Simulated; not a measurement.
A periodic model of liquid or glassy (it is in mid-quench) Nb$_{10}$Te$_{40}$: The frame is taken from the quench, at a set temperature of 833 K (mean kinetic temperature of the ramp that ends there 833 K), run with the CHGNet potential and a short-range wall. The volume is set by the preparation, not predicted. It is a model cell: composition and starting density were chosen by hand, and all elements were melted together. Levels lie close to the Fermi energy in this frame, and no moments were tried. The stretch lasted under a few ps.

```yaml
crystal:
  lattice:
    - [11.54817, 0.00000, 0.00000]
    - [0.00000, 11.54817, 0.00000]
    - [0.00000, 0.00000, 11.54817]
  atoms:
    - { symbol: Nb, position: [0.55568, 0.15342, 0.56678] }
    - { symbol: Nb, position: [0.77195, 0.08391, 0.94373] }
    - { symbol: Nb, position: [0.56270, 0.39779, 0.44817] }
    - { symbol: Nb, position: [0.75535, 0.76002, 0.07993] }
    - { symbol: Nb, position: [0.37561, 0.58656, 0.10709] }
    - { symbol: Nb, position: [0.80583, 0.36472, 0.53137] }
    - { symbol: Nb, position: [0.11498, 0.90307, 0.77267] }
    - { symbol: Nb, position: [0.19687, 0.62695, 0.70118] }
    - { symbol: Nb, position: [0.98861, 0.38683, 0.22266] }
    - { symbol: Nb, position: [0.06507, 0.16213, 0.84166] }
    - { symbol: Te, position: [0.80106, 0.11092, 0.68043] }
    - { symbol: Te, position: [0.04661, 0.06763, 0.60898] }
    - { symbol: Te, position: [0.37968, 0.53742, 0.57200] }
    - { symbol: Te, position: [0.29228, 0.02947, 0.91521] }
    - { symbol: Te, position: [0.01733, 0.49008, 0.58881] }
    - { symbol: Te, position: [0.59858, 0.24403, 0.98751] }
    - { symbol: Te, position: [0.60790, 0.56860, 0.02606] }
    - { symbol: Te, position: [0.33900, 0.82168, 0.76710] }
    - { symbol: Te, position: [0.09986, 0.15759, 0.17821] }
    - { symbol: Te, position: [0.38883, 0.53386, 0.83060] }
    - { symbol: Te, position: [0.46193, 0.61246, 0.36230] }
    - { symbol: Te, position: [0.00136, 0.63405, 0.23924] }
    - { symbol: Te, position: [0.33816, 0.06924, 0.18890] }
    - { symbol: Te, position: [0.67226, 0.00317, 0.13251] }
    - { symbol: Te, position: [0.69727, 0.59867, 0.57838] }
    - { symbol: Te, position: [0.20196, 0.49582, 0.24931] }
    - { symbol: Te, position: [0.75841, 0.42071, 0.31075] }
    - { symbol: Te, position: [0.97059, 0.23271, 0.40386] }
    - { symbol: Te, position: [0.30649, 0.78899, 0.21250] }
    - { symbol: Te, position: [0.34045, 0.85607, 0.50552] }
    - { symbol: Te, position: [0.02828, 0.80625, 0.55953] }
    - { symbol: Te, position: [0.19050, 0.34569, 0.76985] }
    - { symbol: Te, position: [0.18479, 0.65666, 0.92681] }
    - { symbol: Te, position: [0.54831, 0.07801, 0.80739] }
    - { symbol: Te, position: [0.41456, 0.36703, 0.18651] }
    - { symbol: Te, position: [0.85575, 0.30569, 0.80976] }
    - { symbol: Te, position: [0.38386, 0.25205, 0.39880] }
    - { symbol: Te, position: [0.69908, 0.80207, 0.33563] }
    - { symbol: Te, position: [0.69639, 0.17053, 0.39322] }
    - { symbol: Te, position: [0.97355, 0.71043, 0.76759] }
    - { symbol: Te, position: [0.55828, 0.93459, 0.49412] }
    - { symbol: Te, position: [0.72586, 0.83713, 0.83287] }
    - { symbol: Te, position: [0.84566, 0.23847, 0.10346] }
    - { symbol: Te, position: [0.88910, 0.55230, 0.02263] }
    - { symbol: Te, position: [0.12106, 0.32769, 0.00936] }
    - { symbol: Te, position: [0.61571, 0.38510, 0.67888] }
    - { symbol: Te, position: [0.50924, 0.79299, 0.05150] }
    - { symbol: Te, position: [0.98532, 0.97266, 0.98187] }
    - { symbol: Te, position: [0.90774, 0.87022, 0.21469] }
    - { symbol: Te, position: [0.31146, 0.14622, 0.65365] }
```

Level of theory: PBE-D3(BJ), scalar-relativistic without spin-orbit coupling, PAW (unnamed code default set, large-core Te) (plane waves to 420 eV). Sampling: one k-point at (1/4, 1/4, 1/4); Fermi-Dirac width 0.1 eV; no spin polarisation. One k-point is coarse where levels lie close to the Fermi energy, as here: forces can move by some tenths of an eV/Å on a denser mesh.

### Question
What static pressure (without the ions' kinetic part) does the frame have on this sampling and cutoff?

### Answer
0.73 GPa

### Question
Give the DFT forces beside those of the CHGNet potential, and the mean absolute difference of the components.

### Answer

```json
[
 {"atom": "Nb1", "Fx": "-0.52", "Fy": "1.22", "Fz": "1.64", "Fx CHGNet": "-1.13", "Fy CHGNet": "1.41", "Fz CHGNet": "2.04"},
 {"atom": "Nb2", "Fx": "0.70", "Fy": "-0.38", "Fz": "-3.11", "Fx CHGNet": "0.13", "Fy CHGNet": "-0.43", "Fz CHGNet": "-2.62"},
 {"atom": "Nb3", "Fx": "0.79", "Fy": "0.66", "Fz": "-0.03", "Fx CHGNet": "0.15", "Fy CHGNet": "0.60", "Fz CHGNet": "0.09"},
 {"atom": "Nb4", "Fx": "-1.91", "Fy": "-0.09", "Fz": "-1.45", "Fx CHGNet": "-0.66", "Fy CHGNet": "0.08", "Fz CHGNet": "-0.42"},
 {"atom": "Nb5", "Fx": "0.17", "Fy": "0.57", "Fz": "-0.62", "Fx CHGNet": "0.27", "Fy CHGNet": "0.81", "Fz CHGNet": "-0.70"},
 {"atom": "Nb6", "Fx": "-0.16", "Fy": "-0.22", "Fz": "1.11", "Fx CHGNet": "0.10", "Fy CHGNet": "0.02", "Fz CHGNet": "1.00"},
 {"atom": "Nb7", "Fx": "0.07", "Fy": "-0.28", "Fz": "0.67", "Fx CHGNet": "0.26", "Fy CHGNet": "0.17", "Fz CHGNet": "0.68"},
 {"atom": "Nb8", "Fx": "-0.33", "Fy": "-0.16", "Fz": "-0.92", "Fx CHGNet": "-0.60", "Fy CHGNet": "-0.04", "Fz CHGNet": "-1.31"},
 {"atom": "Nb9", "Fx": "-0.45", "Fy": "-0.56", "Fz": "-0.76", "Fx CHGNet": "0.28", "Fy CHGNet": "0.33", "Fz CHGNet": "-0.84"},
 {"atom": "Nb10", "Fx": "-0.37", "Fy": "-1.34", "Fz": "-0.19", "Fx CHGNet": "-0.23", "Fy CHGNet": "-1.26", "Fz CHGNet": "-0.29"},
 {"atom": "Te11", "Fx": "-0.99", "Fy": "-0.52", "Fz": "-0.48", "Fx CHGNet": "-0.67", "Fy CHGNet": "-0.52", "Fz CHGNet": "-0.30"},
 {"atom": "Te12", "Fx": "0.72", "Fy": "0.72", "Fz": "1.13", "Fx CHGNet": "0.40", "Fy CHGNet": "-0.09", "Fz CHGNet": "0.40"},
 {"atom": "Te13", "Fx": "-0.48", "Fy": "-0.55", "Fz": "-0.38", "Fx CHGNet": "-0.21", "Fy CHGNet": "-0.64", "Fz CHGNet": "-0.03"},
 {"atom": "Te14", "Fx": "-1.30", "Fy": "1.01", "Fz": "0.43", "Fx CHGNet": "-1.22", "Fy CHGNet": "0.20", "Fz CHGNet": "-0.08"},
 {"atom": "Te15", "Fx": "-0.01", "Fy": "-0.52", "Fz": "-0.50", "Fx CHGNet": "-0.12", "Fy CHGNet": "-0.20", "Fz CHGNet": "-0.25"},
 {"atom": "Te16", "Fx": "-0.55", "Fy": "0.94", "Fz": "-0.05", "Fx CHGNet": "-0.30", "Fy CHGNet": "0.26", "Fz CHGNet": "-0.03"},
 {"atom": "Te17", "Fx": "0.69", "Fy": "-0.86", "Fz": "0.15", "Fx CHGNet": "0.22", "Fy CHGNet": "-0.40", "Fz CHGNet": "0.20"},
 {"atom": "Te18", "Fx": "0.28", "Fy": "-0.31", "Fz": "-1.57", "Fx CHGNet": "0.24", "Fy CHGNet": "0.19", "Fz CHGNet": "-0.56"},
 {"atom": "Te19", "Fx": "0.27", "Fy": "-0.29", "Fz": "0.97", "Fx CHGNet": "0.51", "Fy CHGNet": "-0.46", "Fz CHGNet": "0.99"},
 {"atom": "Te20", "Fx": "0.78", "Fy": "-0.26", "Fz": "0.93", "Fx CHGNet": "0.20", "Fy CHGNet": "-0.15", "Fz CHGNet": "0.87"},
 {"atom": "Te21", "Fx": "0.84", "Fy": "0.10", "Fz": "-1.12", "Fx CHGNet": "0.65", "Fy CHGNet": "-0.12", "Fz CHGNet": "-1.20"},
 {"atom": "Te22", "Fx": "0.25", "Fy": "0.02", "Fz": "0.66", "Fx CHGNet": "-0.55", "Fy CHGNet": "-0.08", "Fz CHGNet": "0.09"},
 {"atom": "Te23", "Fx": "0.03", "Fy": "-0.13", "Fz": "-0.11", "Fx CHGNet": "-0.20", "Fy CHGNet": "-0.15", "Fz CHGNet": "-0.03"},
 {"atom": "Te24", "Fx": "-0.35", "Fy": "-0.53", "Fz": "0.77", "Fx CHGNet": "-0.64", "Fy CHGNet": "-0.84", "Fz CHGNet": "0.58"},
 {"atom": "Te25", "Fx": "0.22", "Fy": "-0.62", "Fz": "-0.60", "Fx CHGNet": "0.20", "Fy CHGNet": "-0.83", "Fz CHGNet": "-0.41"},
 {"atom": "Te26", "Fx": "-0.12", "Fy": "-0.09", "Fz": "0.59", "Fx CHGNet": "0.02", "Fy CHGNet": "-0.25", "Fz CHGNet": "0.68"},
 {"atom": "Te27", "Fx": "-0.40", "Fy": "1.39", "Fz": "-0.60", "Fx CHGNet": "-0.65", "Fy CHGNet": "1.13", "Fz CHGNet": "-0.54"},
 {"atom": "Te28", "Fx": "0.65", "Fy": "0.46", "Fz": "0.35", "Fx CHGNet": "0.63", "Fy CHGNet": "0.09", "Fz CHGNet": "0.20"},
 {"atom": "Te29", "Fx": "-0.75", "Fy": "0.80", "Fz": "0.17", "Fx CHGNet": "-0.18", "Fy CHGNet": "0.42", "Fz CHGNet": "-0.11"},
 {"atom": "Te30", "Fx": "-1.27", "Fy": "-0.23", "Fz": "0.28", "Fx CHGNet": "-1.20", "Fy CHGNet": "-0.14", "Fz CHGNet": "0.19"},
 {"atom": "Te31", "Fx": "0.64", "Fy": "-0.74", "Fz": "-0.56", "Fx CHGNet": "0.54", "Fy CHGNet": "0.03", "Fz CHGNet": "-0.65"},
 {"atom": "Te32", "Fx": "0.18", "Fy": "0.53", "Fz": "-1.41", "Fx CHGNet": "0.35", "Fy CHGNet": "0.58", "Fz CHGNet": "-0.90"},
 {"atom": "Te33", "Fx": "-0.61", "Fy": "0.12", "Fz": "2.46", "Fx CHGNet": "0.10", "Fy CHGNet": "0.37", "Fz CHGNet": "2.10"},
 {"atom": "Te34", "Fx": "0.66", "Fy": "-0.07", "Fz": "-0.10", "Fx CHGNet": "0.41", "Fy CHGNet": "0.10", "Fz CHGNet": "-0.02"},
 {"atom": "Te35", "Fx": "0.88", "Fy": "-0.29", "Fz": "-1.51", "Fx CHGNet": "0.60", "Fy CHGNet": "-0.27", "Fz CHGNet": "-0.45"},
 {"atom": "Te36", "Fx": "1.04", "Fy": "0.19", "Fz": "0.68", "Fx CHGNet": "0.81", "Fy CHGNet": "0.15", "Fz CHGNet": "0.20"},
 {"atom": "Te37", "Fx": "-1.01", "Fy": "-1.06", "Fz": "1.99", "Fx CHGNet": "-0.15", "Fy CHGNet": "-0.79", "Fz CHGNet": "0.84"},
 {"atom": "Te38", "Fx": "0.81", "Fy": "-1.16", "Fz": "-0.54", "Fx CHGNet": "0.50", "Fy CHGNet": "-0.72", "Fz CHGNet": "-0.83"},
 {"atom": "Te39", "Fx": "0.48", "Fy": "0.56", "Fz": "-0.70", "Fx CHGNet": "0.51", "Fy CHGNet": "0.70", "Fz CHGNet": "-0.84"},
 {"atom": "Te40", "Fx": "-1.10", "Fy": "-0.17", "Fz": "0.85", "Fx CHGNet": "-0.85", "Fy CHGNet": "-0.21", "Fz CHGNet": "0.64"},
 {"atom": "Te41", "Fx": "0.02", "Fy": "0.02", "Fz": "0.62", "Fx CHGNet": "0.56", "Fy CHGNet": "-0.27", "Fz CHGNet": "0.24"},
 {"atom": "Te42", "Fx": "0.01", "Fy": "0.22", "Fz": "1.28", "Fx CHGNet": "0.12", "Fy CHGNet": "0.38", "Fz CHGNet": "0.92"},
 {"atom": "Te43", "Fx": "0.08", "Fy": "0.38", "Fz": "0.73", "Fx CHGNet": "-0.25", "Fy CHGNet": "0.29", "Fz CHGNet": "0.17"},
 {"atom": "Te44", "Fx": "0.18", "Fy": "0.33", "Fz": "-0.05", "Fx CHGNet": "-0.11", "Fy CHGNet": "0.22", "Fz CHGNet": "0.65"},
 {"atom": "Te45", "Fx": "0.09", "Fy": "0.61", "Fz": "0.30", "Fx CHGNet": "0.07", "Fy CHGNet": "0.63", "Fz CHGNet": "0.01"},
 {"atom": "Te46", "Fx": "-0.44", "Fy": "-0.70", "Fz": "0.44", "Fx CHGNet": "-0.37", "Fy CHGNet": "-0.78", "Fz CHGNet": "0.12"},
 {"atom": "Te47", "Fx": "-0.27", "Fy": "0.48", "Fz": "-0.29", "Fx CHGNet": "-0.18", "Fy CHGNet": "0.03", "Fz CHGNet": "-0.03"},
 {"atom": "Te48", "Fx": "0.59", "Fy": "-0.09", "Fz": "-1.31", "Fx CHGNet": "0.54", "Fy CHGNet": "-0.35", "Fz CHGNet": "-1.08"},
 {"atom": "Te49", "Fx": "0.40", "Fy": "0.77", "Fz": "0.92", "Fx CHGNet": "0.64", "Fy CHGNet": "0.45", "Fz CHGNet": "0.76"},
 {"atom": "Te50", "Fx": "0.85", "Fy": "0.14", "Fz": "-1.17", "Fx CHGNet": "0.48", "Fy CHGNet": "0.36", "Fz CHGNet": "-0.17"}
]
```
(forces in eV/Å)
Mean absolute difference 0.296 eV/Å against an r.m.s. DFT component of 0.78 eV/Å.
